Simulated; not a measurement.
# Alloy series in Ir

Start from Ir in the fcc (Cu type) structure (space group Fm-3m, No. 225; a = 3.830 Å).

The other end (x = 1) is P in the fcc (Cu type) structure (space group Fm-3m, No. 225): 13.97 Å³/atom, gap zero; this end is hypothetical, not the ambient phase of phosphorus.

P replaces a fraction x of Ir; each row is one arrangement (x, atoms in the cell, starting space group or random), fully relaxed.

Levels (PAW): PBEsol (420 eV, no spin-orbit coupling); r2SCAN (500 eV, without spin-orbit coupling); PBEsol+SOC (420 eV, noncollinear with spin-orbit coupling).

Pressures by level, all at the geometries relaxed with PBEsol:

```json
[
 {"case": "base", "PBEsol": "0.0 GPa", "r2SCAN": "4.2 GPa", "PBEsol+SOC": "0.6 GPa"},
 {"case": "x(P) = 0.333, 3 atoms, P-3m1", "PBEsol": "0.0 GPa", "r2SCAN": "3.4 GPa", "PBEsol+SOC": "0.5 GPa"},
 {"case": "x(P) = 0.5, 4 atoms, C2/m", "PBEsol": "0.0 GPa", "r2SCAN": "3.8 GPa", "PBEsol+SOC": "0.5 GPa"},
 {"case": "x(P) = 0.75, 4 atoms, C2/m", "PBEsol": "0.0 GPa", "r2SCAN": "3.4 GPa", "PBEsol+SOC": "0.5 GPa"},
 {"case": "x(P) = 0.75, 4 atoms, I4/mmm", "PBEsol": "0.0 GPa", "r2SCAN": "4.5 GPa", "PBEsol+SOC": "0.1 GPa"}
]
```

Some levels are single points on a geometry relaxed with another level. Differences between runs with and without spin-orbit coupling are approximate. These are small ordered cells, not random alloys; other orderings at the same x differ. Relaxations keep at least the symmetry of their start (the C2/m cell at x = 0.75 rose to R-3m), so a distortion to a lower symmetry or another phase is not found. No spin polarisation for Ir2P (odd electron count), IrP and IrP3.
